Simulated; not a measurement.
Structure of amorphous Ti$_{20}$O$_{38}$ (periodic cell):

```xyz
58
Lattice="8.7723 -0.0546 -0.2516 -0.0543 9.0886 -0.1969 -0.2519 -0.1973 8.9610" Properties=species:S:1:pos:R:3 pbc="T T T"
Ti     3.1101     7.2746     1.5278
Ti     2.2355     1.8554     5.4104
Ti     5.6095     3.6394     8.0780
Ti     2.9126     8.1015     6.8634
Ti     1.0789     1.0864     2.0672
Ti     8.3276     4.0596     1.1467
Ti     8.5426     7.7469     0.0737
Ti     4.1508     1.1214    -0.0144
Ti     0.3456     6.6416     2.9980
Ti     5.2063     2.1711     3.3354
Ti     8.4344     7.8006     5.5685
Ti     3.0027     3.6523     0.9514
Ti     7.1336     1.2266     0.5550
Ti     8.0342     2.1229     6.7142
Ti     6.3701     8.1479     2.7994
Ti     5.3724     0.8405     6.0162
Ti     7.6058     4.8634     4.4836
Ti     5.2204     5.0037     2.4366
Ti     2.3705     5.4151     4.7989
Ti     5.0150     6.2082     5.8824
O      0.0589     0.6173     0.2652
O      6.2108     3.6833     3.6857
O      5.6156     0.6008     8.1643
O      5.4071     5.2716     7.4418
O      7.4161     2.7845     8.4366
O      3.3941     0.9160     6.9695
O      8.0608     3.6782     5.6948
O      8.5327     6.0644     0.9493
O      4.4544     7.9296     2.4167
O      1.3727     8.5016     5.9116
O      2.2015     3.6657     5.0862
O      6.5343     6.2494     2.9166
O      1.5199     1.2229     3.8427
O      1.2207     8.1718     1.6672
O      6.9906     8.4189     1.0679
O      6.8046     6.3941     5.4307
O      5.3967     1.4740     1.5598
O      8.3202     2.1738     1.8874
O      4.6769     8.0441     5.9700
O      3.2861     8.2904    -0.2084
O      4.0511     1.6779     4.7423
O      3.8982     2.9494     8.5088
O      4.3181     5.4725     4.3488
O      1.2641     4.0418     0.6900
O      6.2981     4.2987     1.0409
O      2.2114     6.3795     3.0917
O      3.9091     3.4729     2.5790
O      1.0093     1.9773     6.8422
O      7.4576     0.3837     6.1812
O     -0.0698     4.6562     3.1803
O      0.4793     6.1422     5.0044
O      2.5618     1.7302     1.1726
O      5.8438     2.5641     6.5035
O      8.5093     7.1206     7.3480
O      3.8121     5.5718     1.1347
O      6.0687     0.5796     4.0751
O      2.9440     6.2326     6.3794
O      8.1691     8.0885     3.5783
```

All values below come from PBE, scalar-relativistic without spin-orbit coupling (plane waves to 420 eV, PAW). The usual formal charges leave 4 electrons over, so the level spacing at the Fermi energy parts defect or band states and needn't be the band gap. In the spin-polarised cell the level spacing at the Fermi energy can part levels of unlike spin.

Preparation: random packing, a CHGNet melt and quench, and a DFT relaxation. O atoms were pushed apart under 1.9 Å during the dynamics, to hinder bonds among them. The hot cell started wider than the set density and was brought back towards it in steps. It is the lowest in DFT energy of 2 quenches. It is a model cell: composition and starting density were chosen by hand, and all elements were melted together. No dispersion term was used. A short ab initio anneal came between quench and relaxation. Its density started from a set value of 3.64 and ended at 3.64 g/cm³. Cooling (nominally 240 K/ps over its main leg) ran many orders faster than in experiment, which tends to leave more defects and strain. Values belong to this one cell and scatter from quench to quench. The volume was held where the preparation left it and the shape relaxed, at a PBE pressure of 2.0 GPa. Stress components on the final sampling reach 2.1 GPa. On a 2×2×2 Γ-centred mesh force components of up to 0.31 eV/Å stay, since the relaxation ran on the zone centre alone.

Cut-offs for bonds: Ti-Ti 3.12 Å, Ti-O 2.42 Å, O-O 1.58 Å. Two cations that share two anions don't count as bonded, nor two that share one unless they lie closer than Ti-Ti 3.04 Å.

Question: Give the coordination numbers, mean bond lengths and angles.

Answer: 
```json
{
  "Mean coordination of Ti by anions": "5.45 (12 with 5, 7 with 6, 1 with 7)",
  "Mean coordination of O": "2.87 (9 with 2, 25 with 3, 4 with 4)",
  "Mean Ti-O bond": "1.968 Å (spread 0.115 Å, 109 counted)",
  "Bond angle at Ti": "mean 104.8°, spread 27.3°",
  "Bond angle at O": "mean 116.7°, spread 20.3°"
}
```

Question: List the pairs of like atoms that count as bonded by the rules above.

Answer: There are none by these rules.
